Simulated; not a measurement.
## MoP under a change: N on a P site, symmetric start

Take a 20-atom supercell of MoP (space group P-6m2, No. 187; a = 3.2409 Å, c = 3.1954 Å) at its relaxed geometry as the base.

Modification: one P atom is replaced by N, atoms relaxed at fixed cell.

Level of theory: PBE, spin-orbit coupling left out, earlier PAW set. Γ-centred 5×6×5 mesh, Fermi–Dirac width 0.05 eV.

The pressure goes from zero to -6.2 GPa and the largest displacement of a host atom from its site in the perfect cell amounts to 0.11 Å. The mean distance from the defect site to its nearest host atoms falls by 0.10 Å to 2.36 Å.

Final structure:

```
Mo10P9N
1.0
    6.48180     0.00000    -3.19545
   -3.24090     5.61340     0.00000
    3.24090     0.00000     6.39090
Mo N P
10 1 9
Direct
  0.00923   0.00720   0.01245
  0.99765   0.50008   0.00104
  0.38873   0.00711   0.20022
  0.19887   0.01096   0.59054
  0.38862   0.48141   0.20112
  0.19772   0.48300   0.59202
  0.81616   0.00855   0.40305
  0.59850   0.99740   0.79959
  0.80150   0.50171   0.40054
  0.60205   0.50276   0.79962
  0.16766   0.16705   0.33259
  0.16689   0.66594   0.33264
  0.56985   0.16642   0.53017
  0.36591   0.16530   0.92553
  0.56750   0.66734   0.53043
  0.36421   0.66484   0.93591
  0.96624   0.16524   0.74001
  0.76237   0.16437   0.13676
  0.97505   0.67351   0.73304
  0.76194   0.66648   0.13607
```

Cost of the whole job for the changed cell (relaxation, final SCF and bands): about 22 core-minutes (a rough figure).

The cell is small, so the values are those of an ordered compound at a high defect concentration; dilute-limit values will differ. The N atom started on the ideal P site; the supercell with the defect has no symmetry (P1), so none constrained the relaxation. The final runs are not spin-polarised. An odd electron count without spin: MoP. The defect cell is not spin-polarised.
